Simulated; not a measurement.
A 216-atom cell of Er on the Si site in 3C silicon carbide, charge −1, off equilibrium (a step of a relaxation). Method: PBE, PAW (plane waves to 420 eV). Γ-point k-points, spin-polarised from a moment of 3 μB. The relaxation began from host sites, with small random moves. Other starts of this defect can end lower.

```
216
Lattice="13.140 0.000 0.000 0.000 0.000 -13.140 0.000 13.140 0.000" Properties=species:S:1:pos:R:3 pbc="T T T"
Er    -0.005    -0.037    -0.019
Si    -0.010     2.207    -2.197
Si     2.225     2.220    -0.034
Si     2.232     0.013    -2.204
C      1.111     3.264    -1.109
C      1.079     1.075    -3.297
C      3.282     1.117    -1.083
C      3.283     3.282    -3.284
Si    -0.005     4.378     0.000
Si    -0.003     6.571    -2.192
Si     2.183     6.567    -0.001
Si     2.188     4.379    -2.198
C      1.092     7.669    -1.093
C      1.098     5.471    -3.290
C      3.284     5.472    -1.097
C      3.284     7.666    -3.286
Si    -0.006     8.766     0.001
Si    -0.030    10.938    -2.223
Si     2.188    10.909    -0.002
Si     2.190     8.753    -2.190
C      1.181    11.943    -1.164
C      1.099     9.838    -3.298
C      3.305     9.828    -1.103
C      3.309    12.039    -3.297
Si     0.008     0.002    -4.372
Si    -0.002     2.190    -6.568
Si     2.192     2.193    -4.385
Si     2.186    -0.003    -6.572
C      1.091     3.291    -5.481
C      1.094     1.091    -7.664
C      3.289     1.092    -5.479
C      3.284     3.286    -7.659
Si     0.005     4.387    -4.390
Si    -0.004     6.569    -6.566
Si     2.190     6.572    -4.384
Si     2.192     4.380    -6.570
C      1.098     7.662    -5.473
C      1.100     5.477    -7.661
C      3.286     5.473    -5.478
C      3.281     7.663    -7.663
Si    -0.006     8.752    -4.388
Si     0.000    10.948    -6.575
Si     2.187    10.946    -4.380
Si     2.189     8.755    -6.566
C      1.096    12.042    -5.474
C      1.095     9.853    -7.658
C      3.284     9.851    -5.474
C      3.284    12.039    -7.665
Si     0.002    -0.005    -8.759
Si    -0.017     2.215   -10.940
Si     2.191     2.190    -8.762
Si     2.196     0.029   -10.937
C      1.092     3.309    -9.835
C      1.213     1.218   -11.922
C      3.310     1.105    -9.829
C      3.307     3.306   -12.047
Si     0.000     4.388    -8.753
Si    -0.001     6.570   -10.948
Si     2.193     6.574    -8.757
Si     2.196     4.384   -10.948
C      1.099     7.658    -9.851
C      1.097     5.472   -12.047
C      3.284     5.471    -9.854
C      3.287     7.659   -12.042
Si     0.005     8.748    -8.747
Si    -0.031    10.924   -10.934
Si     2.188    10.951    -8.762
Si     2.198     8.758   -10.941
C      1.079    12.031    -9.833
C      1.083     9.864   -12.060
C      3.282     9.858    -9.854
C      3.292    12.021   -12.036
Si     4.386    -0.003    -0.004
Si     4.384     2.197    -2.195
Si     6.573     2.191     0.004
Si     6.569     0.006    -2.194
C      5.482     3.290    -1.093
C      5.478     1.094    -3.285
C      7.666     1.093    -1.099
C      7.665     3.287    -3.281
Si     4.391     4.388    -0.004
Si     4.382     6.567    -2.192
Si     6.574     6.573     0.001
Si     6.574     4.378    -2.188
C      5.478     7.661    -1.093
C      5.472     5.474    -3.291
C      7.659     5.485    -1.097
C      7.663     7.660    -3.288
Si     4.389     8.752     0.006
Si     4.384    10.944    -2.186
Si     6.572    10.954     0.001
Si     6.567     8.751    -2.191
C      5.474    12.050    -1.096
C      5.478     9.851    -3.292
C      7.657     9.855    -1.094
C      7.662    12.046    -3.290
Si     4.388     0.004    -4.389
Si     4.377     2.191    -6.574
Si     6.570     2.188    -4.379
Si     6.566     0.003    -6.570
C      5.476     3.287    -5.472
C      5.478     1.093    -7.663
C      7.661     1.100    -5.479
C      7.667     3.288    -7.668
Si     4.386     4.381    -4.381
Si     4.380     6.570    -6.569
Si     6.570     6.566    -4.382
Si     6.571     4.383    -6.570
C      5.476     7.662    -5.475
C      5.473     5.470    -7.664
C      7.660     5.476    -5.475
C      7.662     7.664    -7.663
Si     4.376     8.760    -4.378
Si     4.374    10.952    -6.575
Si     6.569    10.944    -4.381
Si     6.569     8.759    -6.567
C      5.475    12.045    -5.478
C      5.474     9.857    -7.667
C      7.666     9.854    -5.476
C      7.664    12.041    -7.658
Si     4.386    -0.005    -8.756
Si     4.379     2.190   -10.949
Si     6.571     2.188    -8.761
Si     6.570    -0.005   -10.951
C      5.474     3.286    -9.855
C      5.479     1.093   -12.044
C      7.661     1.094    -9.856
C      7.660     3.282   -12.043
Si     4.382     4.378    -8.757
Si     4.381     6.567   -10.952
Si     6.570     6.569    -8.764
Si     6.565     4.383   -10.948
C      5.470     7.665    -9.850
C      5.481     5.478   -12.040
C      7.661     5.476    -9.857
C      7.661     7.657   -12.043
Si     4.383     8.757    -8.762
Si     4.376    10.955   -10.953
Si     6.565    10.947    -8.758
Si     6.568     8.757   -10.954
C      5.474    12.042    -9.858
C      5.476     9.854   -12.046
C      7.662     9.855    -9.852
C      7.662    12.049   -12.045
Si     8.768    -0.001     0.001
Si     8.763     2.191    -2.184
Si    10.930     2.227     0.027
Si    10.928    -0.005    -2.235
C      9.836     3.311    -1.103
C      9.836     1.097    -3.312
C     11.915     1.210    -1.213
C     12.036     3.314    -3.309
Si     8.752     4.386     0.005
Si     8.760     6.568    -2.189
Si    10.948     6.571    -0.001
Si    10.942     4.384    -2.197
C      9.848     7.661    -1.099
C      9.852     5.479    -3.283
C     12.042     5.473    -1.102
C     12.044     7.665    -3.290
Si     8.746     8.749    -0.006
Si     8.756    10.948    -2.186
Si    10.895    10.907    -0.005
Si    10.936     8.749    -2.196
C      9.825    12.020    -1.089
C      9.845     9.856    -3.288
C     12.033     9.864    -1.077
C     12.037    12.015    -3.292
Si     8.745    -0.009    -4.389
Si     8.760     2.189    -6.564
Si    10.947     2.190    -4.385
Si    10.947     0.003    -6.570
C      9.855     3.284    -5.478
C      9.856     1.097    -7.656
C     12.044     1.096    -5.471
C     12.041     3.281    -7.665
Si     8.756     4.383    -4.378
Si     8.758     6.567    -6.569
Si    10.948     6.570    -4.386
Si    10.950     4.374    -6.572
C      9.852     7.662    -5.477
C      9.851     5.476    -7.667
C     12.046     5.478    -5.481
C     12.044     7.657    -7.664
Si     8.760     8.761    -4.383
Si     8.758    10.951    -6.574
Si    10.954    10.952    -4.383
Si    10.944     8.757    -6.567
C      9.852    12.043    -5.477
C      9.850     9.854    -7.661
C     12.042     9.853    -5.474
C     12.039    12.043    -7.655
Si     8.752    -0.002    -8.752
Si     8.752     2.188   -10.949
Si    10.953     2.189    -8.755
Si    10.953     0.002   -10.923
C      9.856     3.290    -9.856
C      9.855     1.101   -12.066
C     12.011     1.098    -9.849
C     12.012     3.284   -12.058
Si     8.761     4.378    -8.763
Si     8.756     6.572   -10.951
Si    10.949     6.565    -8.758
Si    10.943     4.382   -10.950
C      9.849     7.658    -9.855
C      9.848     5.479   -12.042
C     12.041     5.477    -9.855
C     12.046     7.664   -12.048
Si     8.759     8.757    -8.758
Si     8.754    10.945   -10.943
Si    10.949    10.947    -8.754
Si    10.942     8.752   -10.945
C      9.831    12.038    -9.832
C      9.832     9.832   -12.042
C     12.039     9.829    -9.835
C     11.930    11.937   -11.899
```

Q: Which atoms (counted from 1) feel the largest forces, and how much energy is released by the end of this relaxation?

A: 
| atom | Fx | Fy | Fz | size (eV/Å) |
|---|---|---|---|---|
| C21 | 2.27 | -1.89 | -2.82 | 4.08 |
| C216 | -1.59 | -1.50 | 0.40 | 2.23 |
| Er1 | -0.70 | 1.43 | 1.08 | 1.93 |
| C151 | -1.10 | 1.08 | -0.96 | 1.82 |
| Si3 | -0.50 | -0.23 | 1.53 | 1.63 |
| Si147 | -0.21 | -0.62 | -1.47 | 1.61 |
Relaxation lowers the energy by 0.99 eV.
